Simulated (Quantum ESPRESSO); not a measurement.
## A short convergence ladder for AlN (F-43m, 2 atoms in the cell)

```
AlN
1.0
   -2.20095     0.00000     2.20095
    0.00000     2.20095     2.20095
   -2.20095     2.20095     0.00000
Al N
1 1
Cartesian
  0.00000   0.00000   0.00000
 -1.10048   1.10048   1.10048
```

Base method: PBEsol, PseudoDojo standard norm-conserving (PBESOL) pseudopotentials (plane waves; Quantum ESPRESSO 7.5).

Base settings: ecutwfc = 85 Ry; occupations = smearing; smearing = fermi-dirac; degauss = 0.0036749 Ry; potentials = {Al: Al.upf, N: N.upf}; K_POINTS = automatic 10 10 10 0 0 0; conv_thr = 1e-10 Ry; mixing_beta = 0.3.

The count of work is k-points × plane waves × bands × iterations; it is no time. Core times come from one kind of shared machine, to one figure; runs under 30 s give none.

**The size of the supercell around a displaced atom**

On AlN (F-43m, 4 atoms in the cell), and larger cells.

Steps: 2 x 1 x 1 supercell, one N atom moved by 0.02 angstrom along z; 2 x 2 x 1 supercell, one N atom moved by 0.02 angstrom along z; and so on, with the mesh thinned in proportion.

Only quantities that move along the ladder and can be compared are tabulated.

| atoms | largest change of a force by the displacement (eV/Å) | count of work / last | core time / last (rough) |
|---|---|---|---|
| 4 | 0.3301 | 0.23 | 0.2 |
| 8 | 0.3802 | 0.29 | 0.2 |
| 16 | 0.3755 | 1.0 | 1 |

Smallest size that holds the largest change of a force by the displacement within 0.005 eV/Å: not settled: the last two steps still differ by 0.0046 eV/Å, over half the tolerance, so the ladder does not show it.

On the base run: the starting cell has typed, rounded lattice constants, without a prior relaxation at this level. Its lattice was rescaled by up to half a per cent. In the base run, with a pressure of about -3 GPa the cell is away from its equilibrium volume at this level.

Geometry of the run shown, against that cell: 2 x 2 x 2 supercell, one N atom moved by 0.02 angstrom along z.

Left out of this page: 1 run of the series outside the window shown, repeating another row's setting, or not comparable.
